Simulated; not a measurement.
A structure of Ni-slab on InSe (a run towards one local minimum of the spacing) (with Se of the lower layer towards Ni of the upper; layers strained to one cell; started ferromagnetic) off equilibrium:

```
CELL_PARAMETERS angstrom
      4.02908     0.00000     0.00000
     -2.01454     3.48929     0.00000
      0.00000     0.00000    32.30800
ATOMIC_POSITIONS crystal
  Se 0.66667 0.33333 0.27857
  In 0.33333 0.66667 0.31819
  In 0.33333 0.66667 0.40547
  Se 0.66667 0.33333 0.44509
  Ni 0.33333 0.00000 0.53485
  Ni 0.66667 0.66667 0.53485
  Ni 0.00000 0.33333 0.53485
  Ni 0.66667 0.33333 0.59704
  Ni 0.00000 0.00000 0.59704
  Ni 0.33333 0.66667 0.59704
  Ni 0.66667 0.00000 0.65923
  Ni 0.00000 0.66667 0.65923
  Ni 0.33333 0.33333 0.65923
  Ni 0.33333 0.00000 0.72142
  Ni 0.66667 0.66667 0.72142
  Ni 0.00000 0.33333 0.72142
```
Starting moments (μB, in the order of the record's atoms Se In In Se Ni Ni Ni Ni Ni Ni Ni Ni Ni Ni Ni Ni): 0.0 0.0 0.0 0.0 0.7 0.7 0.7 0.7 0.7 0.7 0.7 0.7 0.7 0.7 0.7 0.7.

All values below come from PBE+D3(BJ) (plane waves to 420 eV, PAW). Scalar-relativistic, without spin–orbit coupling. Its k-point mesh 9×9×1, Fermi–Dirac width 0.05 eV. A dipole correction is on.

Question: What forces act on the atoms (eV/Å, in the order given)?

Answer: 
```json
[
 {"atom": "Se1", "Fx": "0.000", "Fy": "0.000", "Fz": "-0.069"},
 {"atom": "In2", "Fx": "0.000", "Fy": "0.000", "Fz": "0.151"},
 {"atom": "In3", "Fx": "0.000", "Fy": "0.000", "Fz": "-0.244"},
 {"atom": "Se4", "Fx": "0.000", "Fy": "0.000", "Fz": "0.613"},
 {"atom": "Ni5", "Fx": "0.013", "Fy": "0.037", "Fz": "-0.588"},
 {"atom": "Ni6", "Fx": "0.025", "Fy": "-0.030", "Fz": "-0.588"},
 {"atom": "Ni7", "Fx": "-0.038", "Fy": "-0.007", "Fz": "-0.588"},
 {"atom": "Ni8", "Fx": "0.000", "Fy": "0.000", "Fz": "-0.008"},
 {"atom": "Ni9", "Fx": "0.000", "Fy": "0.000", "Fz": "-0.084"},
 {"atom": "Ni10", "Fx": "0.000", "Fy": "0.000", "Fz": "-0.086"},
 {"atom": "Ni11", "Fx": "-0.005", "Fy": "0.011", "Fz": "0.031"},
 {"atom": "Ni12", "Fx": "-0.007", "Fy": "-0.010", "Fz": "0.031"},
 {"atom": "Ni13", "Fx": "0.012", "Fy": "-0.001", "Fz": "0.031"},
 {"atom": "Ni14", "Fx": "0.000", "Fy": "0.001", "Fz": "0.467"},
 {"atom": "Ni15", "Fx": "0.001", "Fy": "0.000", "Fz": "0.467"},
 {"atom": "Ni16", "Fx": "-0.001", "Fy": "0.000", "Fz": "0.467"}
]
```
